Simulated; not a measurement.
Consider InSb in the zinc blende structure (space group F-43m, No. 216).

```yaml
crystal:
  lattice:
    - [0.00000, 3.25944, 3.25944]
    - [3.25944, 0.00000, 3.25944]
    - [3.25944, 3.25944, 0.00000]
  atoms:
    - { symbol: In, position: [0.00000, 0.00000, 0.00000] }
    - { symbol: Sb, position: [0.25000, 0.25000, 0.25000] }
```

Cartesian axes are those of the cell as printed.

All numbers come from PBEsol/PAW, without spin-orbit coupling.

Strains are applied to the cell and any free atomic positions relax.

One change was made to it. Results:

```tsv
quantity	base	after
energy relative to the base (free energy F)	0 meV/atom	+3.5 meV/atom
shortest interatomic distance	2.823 Å	2.813 Å
valley order (the lowest conduction-band minima on the path, energy above the VBM, named in the base's zone)	–	Γ 0.01 eV; L along [1-1-1] 0.20 eV; L along [111] 0.47 eV; X along [001] 0.96 eV
```

Name the change that was made.
(A) tensor shear ε_xy = +0.86 %
(B) tensor shear ε_xy = +0.57 %
(C) tensor shear ε_xy = +1.71 %

C, tensor shear ε_xy = +1.71 %. For comparison, the valley order in the other runs: tensor shear ε_xy = +0.86 % gives Γ 0.01 eV; L along [1-11] 0.33 eV; L along [11-1] 0.46 eV; a point along [001], about 0.8 Å⁻¹ from Γ 1.10 eV; tensor shear ε_xy = +0.57 % gives Γ 0.01 eV; L along [1-11] 0.37 eV; L along [11-1] 0.46 eV; a point along [001], about 0.8 Å⁻¹ from Γ 1.13 eV.

PBEsol wrongly closes the gap of InSb: in the base run the s-like level at Γ lies below the threefold p-like band edge. The Γ entries of 0.01 eV are thus not the s-like conduction valley of the real semiconductor. With Sb present, leaving out spin-orbit coupling also changes the band edges. No phonon test of stability was made. The final runs are not spin-polarised.
